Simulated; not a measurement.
SbTeI (C2/m, No. 12; structure not from a measured cell) was calculated with PBE+SOC (plane waves, PAW).

Settings: plane-wave cutoff 520 eV, 10×10×6 k mesh (along the axes of the cell as run), Fermi–Dirac smearing 0.01 eV, PAW data made under PBE.

Cell (relaxed with PBEsol):

```yaml
crystal:
  lattice:
    - [6.88229, -2.10296, 0.08499]
    - [6.88229, 2.10296, 0.08499]
    - [-5.84941, 0.00000, 7.05304]
  atoms:
    - { symbol: Sb, position: [0.13239, 0.13239, 0.74993] }
    - { symbol: Sb, position: [0.86761, 0.86761, 0.25007] }
    - { symbol: Te, position: [0.17478, 0.17478, 0.09666] }
    - { symbol: Te, position: [0.82522, 0.82522, 0.90334] }
    - { symbol: I, position: [0.41976, 0.41976, 0.63380] }
    - { symbol: I, position: [0.58024, 0.58024, 0.36620] }
```

Task: What does this level give for the band gap, smallest direct gap on the k points sampled and direct gap at Γ?

Result: 
- band gap: 0.59 eV (indirect)
- smallest direct gap on the k points sampled: 0.90 eV
- direct gap at Γ: 1.35 eV

Note: cell and atoms aren't relaxed at this level (largest force component 0.18 eV/Å, pressure 2.5 GPa); this cell isn't known to be the ambient phase, and symmetry holds it in the calculation.

It cost very roughly 70 core-minutes of CPU time.
